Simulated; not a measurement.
**A computed series for TiC: response to strain and stress**

The reference is TiC in the rock salt structure (space group Fm-3m, No. 225; relaxed with 0.1 eV smearing).

```
TiC
1.0
    0.00000     2.16636     2.16636
    2.16636     0.00000     2.16636
    2.16636     2.16636     0.00000
C Ti
1 1
Direct
  0.00000   0.00000   0.00000
  0.50000   0.50000   0.50000
```

Cartesian axes are those of the cell as printed.

Strains are applied to the cell and any free atomic positions relax; under biaxial strain the out-of-plane vector relaxes too; under stress the whole cell relaxes.

The values are results of PBE/PAW, no spin-orbit coupling, earlier PAW set, not measurements.

Candidates:
(a) uniaxial stress, 2 GPa compression along x
(b) biaxial strain −0.84 %, plane normal [001], relaxed out of plane
(c) isotropic strain +5.97 %

Notes on the quantities. energy relative to the base: free energy F.

Problem. Order them by energy relative to the base, lowest first.

Solution. (a) uniaxial stress, 2 GPa compression along x (+0.3 meV/atom), (b) biaxial strain −0.84 %, plane normal [001], relaxed out of plane (+2.6 meV/atom), (c) isotropic strain +5.97 % (+0.213 eV/atom)

Beyond what the load breaks, stability against distortions was not tested. All final runs are without spin polarisation.
